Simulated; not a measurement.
## Al: response to strain

Base system: Al in the fcc (Cu type) structure (space group Fm-3m, No. 225; a = 4.041 Å; relaxed with 0.1 eV smearing). Axes: x, y, z lie along the cube axes.

Strains are applied to the cell and any free atomic positions relax.

Method: PBE (PAW, spin-orbit coupling left out).

Notes on the quantities. energy relative to the base: free energy F.

```tsv
change	energy relative to the base	volume per atom
base	0 meV/atom	16.50 Å³
tensor shear ε_xy = +1.43 %	…	16.50 Å³
tensor shear ε_xy = +2.00 %	…	16.49 Å³
tensor shear ε_xy = +1.14 %	…	16.50 Å³
tensor shear ε_xy = +0.29 %	0.0 meV/atom	16.50 Å³
tensor shear ε_xy = +1.71 %	+1.8 meV/atom	16.50 Å³
tensor shear ε_xy = +0.86 %	…	16.50 Å³
tensor shear ε_xy = +0.57 %	+0.2 meV/atom	16.50 Å³
```

Question: Complete the table.

Answer: 
- tensor shear ε_xy = +1.43 %, energy relative to the base: +1.2 meV/atom
- tensor shear ε_xy = +2.00 %, energy relative to the base: +2.5 meV/atom
- tensor shear ε_xy = +1.14 %, energy relative to the base: +0.8 meV/atom
- tensor shear ε_xy = +0.86 %, energy relative to the base: +0.4 meV/atom

Whether these cells are dynamically stable was not tested.
